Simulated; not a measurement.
## CuCl in the zinc blende structure (space group F-43m, No. 216)

```cif
data_Cl4Cu4
_chemical_formula_sum 'Cl4 Cu4'
_space_group_name_H-M_alt 'F-43m'
_space_group_IT_number 216
_space_group_name_Hall 'F -4 2 3'
_cell_length_a 5.35742
_cell_length_b 5.35742
_cell_length_c 5.35742
_cell_angle_alpha 90.000
_cell_angle_beta 90.000
_cell_angle_gamma 90.000
loop_
_atom_site_label
_atom_site_type_symbol
_atom_site_symmetry_multiplicity
_atom_site_Wyckoff_symbol
_atom_site_fract_x
_atom_site_fract_y
_atom_site_fract_z
_atom_site_occupancy
Cl1 Cl 4 d 0.75000 0.75000 0.75000 1
Cu1 Cu 4 a 0.00000 0.00000 0.00000 1
```
(The calculation used a cell of 2 atoms; values per cell refer to that cell.)

Calculations: unnamed code, r2SCAN, PAW, cutoff 500 eV, without spin-orbit coupling. Γ-centred 11×11×11 mesh, Fermi–Dirac width 0.05 eV.

```yaml
volume_per_atom: 19.22 Å³
density: 4.28 g/cm³
band_gap: 0.97 eV, direct at Γ
electron_mass: 0.27 mₑ
Hole mass (degenerate bands, along [100]): 0.61, 1.5, 1.5 mₑ
Lowest conduction-band minima above the VBM: Γ 0.97 eV
total_energy: -3857.932 eV/atom (σ→0; compares only within this code and set-up)
```

Effective masses come from finite differences of ±0.01 Å⁻¹. Whether these cells are dynamically stable was not tested. No Hubbard U is applied. All final runs are without spin polarisation.
